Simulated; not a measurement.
A run: BaTiO3 with a change (uniaxial strain ε_yy = −2.96 %); PBEsol (PAW; 420 eV plane waves; no spin-orbit coupling), earlier PAW set.

Input:

Input:
```yaml
crystal:
  lattice:
    - [3.955474231, 0, 0]
    - [0, 3.8383921938, 0]
    - [0, 0, 4.0461007108]
  atoms:
    - { symbol: Ti, position: [0.5, 0.5, 0.4471069071] }
    - { symbol: Ba, position: [0, 0, 0.9319199501] }
    - { symbol: O, position: [0.5, 0.5, 0.9018114775] }
    - { symbol: O, position: [0.5, 0, 0.4125808326] }
    - { symbol: O, position: [0, 0.5, 0.4125808326] }
basis: { ecutwfc: 420, ecutrho_ratio: 4, xc_grid: 2, fft_grid_basis: typed }
kpoints: { mp_grid: { grid: [8, 8, 8] } }
hamiltonian:
  xc: pbesol
  dispersion: none
  pseudopotentials: { paw: { folder: ./paw }, kind: paw }
scf: { occupations: { method: fermi_dirac, width: 0.05 }, convergence: { dr2_threshold: 0.0000000005 } }
relax: { f_tol: 0.005, max_steps: 50 }
output: { forces: true, stress: true }
checkpoint: { write: state.ck, write_every: 1000 }
```

Output (explanatory and most iteration lines left out):

```
Relaxation: its limit of steps is 50 (relax.max_steps)
Pseudopotential: Ti, paw, valence charge 12
Pseudopotential: Ba, paw, valence charge 10
Pseudopotential: O, paw, valence charge 6
Crystal: 5 atoms, lattice volume = 61.431 Å³
Basis set: ecut = 420 eV, 1217 PW (Γ), exchange–correlation on 54×54×60 points (8 copies of the dense FFT grid, shifted against one another)
Bands: 25, of which v1, the nominal top of the filled ones, is band 20 counted from 1 (19 counted from 0)
Symmetry: 4 space group operations
Space group: Pmm2 (ITA 25), of the structure as read, at distance tolerance 3.9e-5 Å
k-points: 125 of 512 (time reversal used)
Functional: x = pbesol(κ = 0.804, μ = 0.12345679012345678), c = pbesol(β = 0.046)
SCF iter   1: F=—  HF=-10027.961078 eV  |F-HF|=—  |Δ(HF+E_count)|=         —  Δρ=5.44e-2  dr2=1.85e0  ethr=3.10e-3  ⟨swp⟩=7.6  Hψ=15743  notcnv=0
SCF iter   2: F=—  HF=-10027.671560 eV  |F-HF|=—  |Δ(HF+E_count)|=   2.90e-1  Δρ=2.61e-2  dr2=5.89e-1  ethr=3.10e-3  ⟨swp⟩=2.3  Hψ=5729  notcnv=0  defer=118
SCF 1 converged in 10 iterations: F = -10027.578804 eV  dr2 = 7.05e-11
relax step   1: F+E_penalty+E_count = -10027.57880423 eV  Δ(F+E_penalty+E_count) = +0.000e0 eV  max|allowed force component| = 1.215e-1 eV/Å  Δτ_max = 0.0000 Å  (10 SCF iters, accepted)
Crystal: 5 atoms, lattice volume = 61.431 Å³
SCF iter   1: F=—  HF=-10027.580383 eV  |F-HF|=—  |Δ(HF+E_count)|=         —  Δρ=8.65e-4  dr2=3.76e-4  ethr=9.54e-7  ⟨swp⟩=2.0  Hψ=10210  notcnv=0  defer=106
SCF iter   2: F=—  HF=-10027.580318 eV  |F-HF|=—  |Δ(HF+E_count)|=   6.50e-5  Δρ=4.61e-4  dr2=1.14e-4  ethr=9.39e-7  ⟨swp⟩=1.5  Hψ=3831  notcnv=0  defer=106
SCF 2 converged in 7 iterations: F = -10027.580161 eV  dr2 = 7.21e-11
relax step   2: F+E_penalty+E_count = -10027.58016145 eV  Δ(F+E_penalty+E_count) = -1.357e-3 eV  max|allowed force component| = 5.362e-2 eV/Å  Δτ_max = 0.0112 Å  (7 SCF iters, accepted)
Crystal: 5 atoms, lattice volume = 61.431 Å³
SCF iter   1: F=—  HF=-10027.580873 eV  |F-HF|=—  |Δ(HF+E_count)|=         —  Δρ=7.62e-4  dr2=3.88e-4  ethr=8.58e-6  ⟨swp⟩=2.1  Hψ=7525  notcnv=0  defer=106
SCF iter   2: F=—  HF=-10027.580802 eV  |F-HF|=—  |Δ(HF+E_count)|=   7.07e-5  Δρ=4.24e-4  dr2=1.32e-4  ethr=9.71e-7  ⟨swp⟩=1.0  Hψ=4127  notcnv=0  defer=105
SCF 3 converged in 7 iterations: F = -10027.580635 eV  dr2 = 3.88e-11
relax step   3: F+E_penalty+E_count = -10027.58063480 eV  Δ(F+E_penalty+E_count) = -4.734e-4 eV  max|allowed force component| = 1.326e-2 eV/Å  Δτ_max = 0.0113 Å  (7 SCF iters, accepted)
Crystal: 5 atoms, lattice volume = 61.431 Å³
SCF iter   1: F=—  HF=-10027.580788 eV  |F-HF|=—  |Δ(HF+E_count)|=         —  Δρ=1.25e-4  dr2=9.34e-6  ethr=2.36e-7  ⟨swp⟩=2.0  Hψ=6997  notcnv=0  defer=105
SCF iter   2: F=—  HF=-10027.580658 eV  |F-HF|=—  |Δ(HF+E_count)|=   1.30e-4  Δρ=6.70e-5  dr2=3.00e-6  ethr=2.33e-8  ⟨swp⟩=2.7  Hψ=6197  notcnv=0  defer=105
SCF 4 converged in 6 iterations: F = -10027.580655 eV  dr2 = 2.00e-11
relax step   4: F+E_penalty+E_count = -10027.58065497 eV  Δ(F+E_penalty+E_count) = -2.017e-5 eV  max|allowed force component| = 8.318e-3 eV/Å  Δτ_max = 0.0015 Å  (6 SCF iters, accepted)
Crystal: 5 atoms, lattice volume = 61.431 Å³
SCF iter   1: F=—  HF=-10027.580793 eV  |F-HF|=—  |Δ(HF+E_count)|=         —  Δρ=1.04e-4  dr2=5.74e-6  ethr=4.05e-8  ⟨swp⟩=2.0  Hψ=7449  notcnv=0  defer=105
SCF iter   2: F=—  HF=-10027.580662 eV  |F-HF|=—  |Δ(HF+E_count)|=   1.31e-4  Δρ=5.23e-5  dr2=1.58e-6  ethr=1.44e-8  ⟨swp⟩=2.3  Hψ=5941  notcnv=0  defer=105
SCF 5 converged in 6 iterations: F = -10027.580659 eV  dr2 = 2.60e-11
relax step   5: F+E_penalty+E_count = -10027.58065946 eV  Δ(F+E_penalty+E_count) = -4.483e-6 eV  max|allowed force component| = 5.597e-4 eV/Å  Δτ_max = 0.0007 Å  (6 SCF iters, accepted)
SCF converged after 6 iterations
Free energy (F): -10027.580659 eV
Internal energy: -10027.580659 eV  (E = F + TS)
E sigma→0 (E₀):  -10027.580659 eV
Fermi energy:    11.841173 eV
--- Forces (eV/Å), atoms counted from 1 ---
  atom   1  Ti     0.00000000    -0.00000000     0.00055953
  atom   2  Ba     0.00000000     0.00000000    -0.00000956
  atom   3  O      0.00000000    -0.00000000    -0.00024090
  atom   4  O      0.00000000     0.00000000    -0.00016601
  atom   5  O      0.00000000     0.00000000    -0.00014382
--- Stress (GPa, compression-positive) ---
        3.684035       0.000000      -0.000000
        0.000000      10.381715       0.000000
       -0.000000       0.000000       3.146650
  P = ⅓ Tr σ = 5.7375 GPa (57.375 kbar)
--- Relaxed structure (5 steps of the walk, 5 accepted, 0 SCFs on fresh bases) ---
  atoms:
    - { symbol: Ti, position: [0.5, 0.49999999999999994, 0.44730215062092893] }
    - { symbol: Ba, position: [0.0, -4.345928963134532e-21, 0.9318456798222664] }
    - { symbol: O, position: [0.5, 0.49999999999999994, 0.9032559732187884] }
    - { symbol: O, position: [0.5, -2.9720097654999697e-19, 0.407501780627836] }
    - { symbol: O, position: [0.0, 0.49999999999999994, 0.41609441561018046] }
```

No phonon test of stability was made. The final runs are not spin-polarised. The cell was made from BaTiO3 (space group P4mm, No. 99) by this change: uniaxial strain ε_yy = −2.96 %.
